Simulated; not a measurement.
La₂O (model structure, started from the Ca2N type, R-3m, No. 166, 3 atoms in the cell): lattice parameter a by level of theory

No measured value is used here.

Task: Put these levels in order of the lattice parameter a that they give for La₂O (model structure, started from the Ca2N type, R-3m, No. 166, 3 atoms in the cell), smallest first: LDA, PBE, r²SCAN.

Result: LDA (3.666 Å), PBE (3.778 Å), r²SCAN (3.793 Å)

Cutoffs differ between the levels. The program's density-functional and Hartree–Fock values are scalar-relativistic unless marked +SOC, with PAW data made under PBE.

A model structure was made by putting elements into a prototype or built by hand; it is no filed structure, need not be a known phase, and can be a saddle point held by its symmetry.
